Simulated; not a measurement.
System: Ta vacancy in Ta3N5 (Cmcm) (charge state -5). Computed with PBE, PAW (plane waves to 420 eV).

96-site cell at the relaxed PBE lattice, the Γ point alone, smearing 0.01 eV, spin-restricted, no finite-size correction. Static, classical nuclei. Spin-orbit coupling is left out. The charge state is imposed; whether it is stable for some Fermi level was not computed. Forms of the defect that were not tried may lie lower. The start lies 0.40 eV above the lowest site run (PBE).

Barriers: single points on a 2×2×2 k-point mesh shifted by half a step at the bands' geometries (they differ from the bands' own by up to 0.24 eV, and are uncertain by about as much).

Relaxed starting cell (atoms counted from 1):

```yaml
crystal:
  lattice:
    - [11.70456, 0.00000, 0.00000]
    - [0.00000, 10.30543, 0.00000]
    - [0.00000, 0.00000, 10.33935]
  atoms:
    - { symbol: Ta, position: [0.16219, 0.29931, 0.25528] }
    - { symbol: Ta, position: [0.49991, 0.30217, 0.24803] }
    - { symbol: Ta, position: [0.83763, 0.29932, 0.25520] }
    - { symbol: Ta, position: [0.99993, 0.19335, 0.74202] }
    - { symbol: Ta, position: [0.33279, 0.19715, 0.75071] }
    - { symbol: Ta, position: [0.66708, 0.19715, 0.75065] }
    - { symbol: Ta, position: [0.33110, 0.13751, 0.43826] }
    - { symbol: Ta, position: [0.66875, 0.13749, 0.43819] }
    - { symbol: Ta, position: [0.16295, 0.35802, 0.55478] }
    - { symbol: Ta, position: [0.49996, 0.36439, 0.55926] }
    - { symbol: Ta, position: [0.83695, 0.35796, 0.55468] }
    - { symbol: Ta, position: [0.16457, 0.36578, 0.94007] }
    - { symbol: Ta, position: [0.49991, 0.36529, 0.93725] }
    - { symbol: Ta, position: [0.83526, 0.36580, 0.94000] }
    - { symbol: Ta, position: [0.99990, 0.13293, 0.06525] }
    - { symbol: Ta, position: [0.33313, 0.13412, 0.06116] }
    - { symbol: Ta, position: [0.66667, 0.13414, 0.06112] }
    - { symbol: N, position: [0.16565, 0.45414, 0.37865] }
    - { symbol: N, position: [0.49990, 0.45396, 0.37987] }
    - { symbol: N, position: [0.83413, 0.45413, 0.37861] }
    - { symbol: N, position: [0.99982, 0.04464, 0.63629] }
    - { symbol: N, position: [0.33666, 0.04732, 0.61771] }
    - { symbol: N, position: [0.66319, 0.04733, 0.61767] }
    - { symbol: N, position: [0.00002, 0.04864, 0.88808] }
    - { symbol: N, position: [0.33360, 0.04583, 0.88011] }
    - { symbol: N, position: [0.66624, 0.04582, 0.88007] }
    - { symbol: N, position: [0.17238, 0.45241, 0.11741] }
    - { symbol: N, position: [0.49994, 0.45336, 0.11790] }
    - { symbol: N, position: [0.82749, 0.45241, 0.11738] }
    - { symbol: N, position: [0.99995, 0.33210, 0.59207] }
    - { symbol: N, position: [0.33499, 0.31055, 0.57818] }
    - { symbol: N, position: [0.66490, 0.31059, 0.57819] }
    - { symbol: N, position: [0.17373, 0.20272, 0.42606] }
    - { symbol: N, position: [0.49993, 0.19564, 0.42633] }
    - { symbol: N, position: [0.82614, 0.20272, 0.42603] }
    - { symbol: N, position: [0.16809, 0.18691, 0.07398] }
    - { symbol: N, position: [0.49991, 0.19131, 0.06959] }
    - { symbol: N, position: [0.83173, 0.18689, 0.07396] }
    - { symbol: N, position: [0.99992, 0.31416, 0.93059] }
    - { symbol: N, position: [0.33348, 0.30883, 0.92649] }
    - { symbol: N, position: [0.66636, 0.30881, 0.92648] }
    - { symbol: N, position: [0.16843, 0.25609, 0.75129] }
    - { symbol: N, position: [0.49993, 0.26179, 0.75242] }
    - { symbol: N, position: [0.83144, 0.25611, 0.75130] }
    - { symbol: N, position: [0.99991, 0.25933, 0.23143] }
    - { symbol: N, position: [0.33637, 0.23633, 0.24578] }
    - { symbol: N, position: [0.66345, 0.23632, 0.24578] }
    - { symbol: Ta, position: [0.99990, 0.80660, 0.25621] }
    - { symbol: Ta, position: [0.33182, 0.80281, 0.24909] }
    - { symbol: Ta, position: [0.66798, 0.80281, 0.24905] }
    - { symbol: Ta, position: [0.16483, 0.69471, 0.74663] }
    - { symbol: Ta, position: [0.49991, 0.69780, 0.74735] }
    - { symbol: Ta, position: [0.83498, 0.69471, 0.74657] }
    - { symbol: Ta, position: [0.16495, 0.63126, 0.44237] }
    - { symbol: Ta, position: [0.49990, 0.63421, 0.43852] }
    - { symbol: Ta, position: [0.83480, 0.63123, 0.44236] }
    - { symbol: Ta, position: [0.99989, 0.88226, 0.55394] }
    - { symbol: Ta, position: [0.33159, 0.86834, 0.55849] }
    - { symbol: Ta, position: [0.66818, 0.86833, 0.55848] }
    - { symbol: Ta, position: [0.99991, 0.86761, 0.93720] }
    - { symbol: Ta, position: [0.33265, 0.86510, 0.93760] }
    - { symbol: Ta, position: [0.66719, 0.86511, 0.93758] }
    - { symbol: Ta, position: [0.16499, 0.63175, 0.06115] }
    - { symbol: Ta, position: [0.49991, 0.63415, 0.05997] }
    - { symbol: Ta, position: [0.83485, 0.63175, 0.06112] }
    - { symbol: N, position: [0.99999, 0.93893, 0.38051] }
    - { symbol: N, position: [0.32959, 0.95384, 0.38011] }
    - { symbol: N, position: [0.67021, 0.95383, 0.38008] }
    - { symbol: N, position: [0.17313, 0.54764, 0.61656] }
    - { symbol: N, position: [0.49996, 0.54732, 0.61720] }
    - { symbol: N, position: [0.82670, 0.54763, 0.61653] }
    - { symbol: N, position: [0.16741, 0.54568, 0.87966] }
    - { symbol: N, position: [0.49986, 0.54719, 0.88018] }
    - { symbol: N, position: [0.83241, 0.54568, 0.87963] }
    - { symbol: N, position: [0.99983, 0.94986, 0.11756] }
    - { symbol: N, position: [0.33623, 0.95234, 0.11736] }
    - { symbol: N, position: [0.66358, 0.95234, 0.11733] }
    - { symbol: N, position: [0.16613, 0.81256, 0.57392] }
    - { symbol: N, position: [0.49989, 0.80978, 0.57241] }
    - { symbol: N, position: [0.83366, 0.81259, 0.57389] }
    - { symbol: N, position: [0.99988, 0.67349, 0.42143] }
    - { symbol: N, position: [0.33393, 0.69061, 0.42315] }
    - { symbol: N, position: [0.66585, 0.69065, 0.42317] }
    - { symbol: N, position: [0.99992, 0.68256, 0.06694] }
    - { symbol: N, position: [0.33377, 0.69090, 0.07166] }
    - { symbol: N, position: [0.66605, 0.69087, 0.07166] }
    - { symbol: N, position: [0.16692, 0.81063, 0.92396] }
    - { symbol: N, position: [0.49992, 0.80961, 0.92382] }
    - { symbol: N, position: [0.83290, 0.81060, 0.92395] }
    - { symbol: N, position: [0.99991, 0.75121, 0.75253] }
    - { symbol: N, position: [0.33376, 0.76012, 0.74888] }
    - { symbol: N, position: [0.66606, 0.76012, 0.74884] }
    - { symbol: N, position: [0.16752, 0.74070, 0.24597] }
    - { symbol: N, position: [0.49991, 0.73930, 0.24726] }
    - { symbol: N, position: [0.83227, 0.74070, 0.24598] }
```
Cell charge -5.

End state 1 differs by these moves (Å; atoms that move under 0.08 Å are left out):

```csv
atom,element,Δx,Δy,Δz
1,Ta,0.05,0.07,0.00
3,Ta,-0.04,0.03,-0.09
4,Ta,0.05,0.07,0.00
5,Ta,-0.04,0.03,-0.09
9,Ta,-1.86,-2.23,-1.16
12,Ta,0.03,0.01,-0.08
15,Ta,0.03,0.01,-0.08
18,N,0.01,0.01,-0.18
21,N,0.01,0.01,-0.18
24,N,-0.07,-0.02,-0.08
27,N,-0.06,-0.02,-0.08
30,N,-0.08,-0.36,-0.21
31,N,0.07,-0.14,-0.07
32,N,0.02,-0.07,-0.07
33,N,-0.08,-0.36,-0.21
34,N,0.02,-0.07,-0.07
35,N,0.07,-0.14,-0.07
42,N,-0.02,-0.16,0.15
45,N,-0.02,-0.16,0.15
54,Ta,0.02,-0.14,0.01
57,Ta,0.02,-0.14,0.01
66,N,-0.08,0.13,0.00
67,N,0.12,-0.02,0.01
69,N,-0.07,0.13,0.00
71,N,0.12,-0.02,0.01
78,N,0.01,0.14,0.02
81,N,0.01,0.14,0.02
84,N,0.00,0.07,0.07
87,N,0.00,0.07,0.07
```

Problem. What is the computed forward and backward barriers to end state 1 (PBE, PAW)?

Solution. forward 4.22 eV, backward 4.22 eV; at the saddle point atom 9 has neighbours N at 1.87, N at 1.95, N at 1.97, N at 2.12 Å. The saddle point's order was not checked.
